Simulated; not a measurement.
Step 14 of the relaxation of S interstitial in zinc-blende ZnS, charge −2: positions (Å) and forces (eV/Å). The numbers are results of PBE, PAW (plane waves to 420 eV), not measurements. 2×2×2 shifted k-points, no spin polarisation. The relaxation began from host sites, with small random moves. Other starts of this defect can end lower.

```
65
Lattice="10.8872 0.0000 0.0000 0.0000 0.0000 -10.8872 0.0000 10.8872 0.0000" Properties=species:S:1:pos:R:3:forces:R:3 pbc="T T T"
Zn     0.0119    -0.0105     0.0123    0.0240    0.0126   -0.0047
Zn     0.1069     2.6696    -2.7663   -0.0877   -0.0402    0.0410
Zn     2.6453     2.8011     0.0104    0.0414   -0.0428   -0.0055
Zn     2.6362     0.0204    -2.7914    0.0479   -0.0411    0.0368
S      1.1741     4.2754    -0.8807    0.0372   -0.0284   -0.0190
S      1.1326     0.8475    -4.2808    0.0543    0.0902    0.0217
S      4.0471     1.4015    -1.3979    0.0103   -0.0196    0.0737
S      4.5745     4.3170    -4.2758   -0.0751   -0.0644    0.0220
Zn    -0.1256     5.5732     0.3096   -0.0303    0.0287    0.0003
Zn     0.0195     8.1301    -2.6799    0.0004   -0.0061   -0.0150
Zn     2.7332     8.1355     0.0051   -0.0043    0.0009    0.0110
Zn     2.7338     5.3290    -2.7303    0.0340    0.1041    0.0444
S      1.3707     9.4964    -1.3221    0.0008   -0.0113    0.0080
S      1.3787     6.7992    -4.0572   -0.0225    0.0667   -0.0221
S      4.0818     6.7661    -1.3560    0.0039   -0.0091   -0.0016
S      4.1091     9.4999    -4.0603    0.0159   -0.0199   -0.0034
Zn    -0.1666    -0.3392    -5.5942    0.0051    0.0361    0.0009
Zn     0.0122     2.6812    -8.1276    0.0093    0.0112   -0.0002
Zn     2.7103     2.7126    -5.3605    0.0230   -0.0072    0.0662
Zn     2.7254    -0.0099    -8.1295    0.0032    0.0047   -0.0021
S      1.3732     4.0671    -6.8080   -0.0184    0.0190   -0.0544
S      1.3699     1.3248    -9.4885   -0.0059   -0.0147    0.0077
S      4.0804     1.3583    -6.7620    0.0039   -0.0053   -0.0016
S      4.1206     4.0724    -9.4856    0.0150    0.0041    0.0092
Zn     0.0357     5.4056    -5.4004    0.0297   -0.0330    0.0237
Zn    -0.0262     8.1557    -8.1661    0.0126    0.0067   -0.0017
Zn     2.7578     8.1281    -5.4122   -0.0082   -0.0055   -0.0052
Zn     2.7650     5.4286    -8.1229   -0.0142   -0.0087   -0.0010
S      1.4059     9.4054    -6.8673   -0.0111    0.0084    0.0055
S      1.4128     6.8679    -9.4137   -0.0073    0.0091    0.0073
S      4.1582     6.8263    -6.8139    0.0114   -0.0010   -0.0031
S      4.0836     9.5529    -9.5463    0.0094    0.0040   -0.0109
Zn     5.3820     0.0609    -0.0541   -0.0016    0.0047   -0.0042
Zn     5.4216     2.8164    -2.8022    0.0429   -0.0535    0.0451
Zn     8.1943     2.7104     0.0009   -0.0028    0.0065    0.0136
Zn     8.1841    -0.0029    -2.7037    0.0033   -0.0036   -0.0095
S      6.8337     4.0730    -1.3239    0.0120   -0.0019    0.0080
S      6.8270     1.3350    -4.0637    0.0174   -0.0163   -0.0009
S      9.5621     1.3577    -1.3594    0.0092   -0.0025   -0.0024
S      9.5293     4.0584    -4.0603   -0.0675    0.0230   -0.0254
Zn     5.4541     5.4308     0.0131   -0.0181   -0.0226   -0.0075
Zn     5.4448     8.1369    -2.7035    0.0043   -0.0027   -0.0084
Zn     8.1334     8.1966    -0.0135   -0.0012   -0.0002    0.0030
Zn     8.2069     5.4213    -2.6765    0.0012   -0.0031   -0.0159
S      6.7774     9.5491    -1.3480   -0.0061    0.0075    0.0070
S      6.9248     6.8782    -4.0230   -0.0077   -0.0077   -0.0117
S      9.5162     6.8169    -1.2821   -0.0035    0.0010    0.0123
S      9.4453     9.4080    -4.0250    0.0127    0.0035   -0.0128
Zn     5.4479    -0.0081    -5.4136   -0.0064    0.0091    0.0073
Zn     5.4506     2.7119    -8.1278   -0.0030    0.0049   -0.0029
Zn     8.1995     2.6834    -5.4179    0.0020    0.0093    0.0018
Zn     8.1245     0.0123    -8.2003    0.0041    0.0066    0.0028
S      6.9205     4.0353    -6.8669   -0.0105    0.0107    0.0018
S      6.7787     1.3590    -9.5473   -0.0043   -0.0105   -0.0116
S      9.5034     1.2849    -6.8181   -0.0001   -0.0125   -0.0050
S      9.4618     4.0326    -9.4192   -0.0055    0.0073    0.0061
Zn     5.7775     5.6009    -5.5856   -0.0348   -0.0009   -0.0054
Zn     5.4274     8.2046    -8.1976   -0.0049   -0.0038   -0.0014
Zn     8.1624     8.1636    -5.4727    0.0009    0.0007    0.0164
Zn     8.1687     5.4660    -8.1689    0.0010   -0.0105    0.0050
S      6.7985     9.5307    -6.8157    0.0029   -0.0032   -0.0044
S      6.8040     6.8234    -9.5215    0.0031    0.0074    0.0002
S      9.5361     6.7898    -6.7912   -0.0064    0.0044   -0.0025
S      9.5080     9.5244    -9.5217   -0.0075   -0.0031    0.0005
S      2.2190     3.2158    -3.2352   -0.0329    0.0039   -0.2275
```

The cell's energy here lies 0.53 eV above the relaxed end, reached after 27 steps.
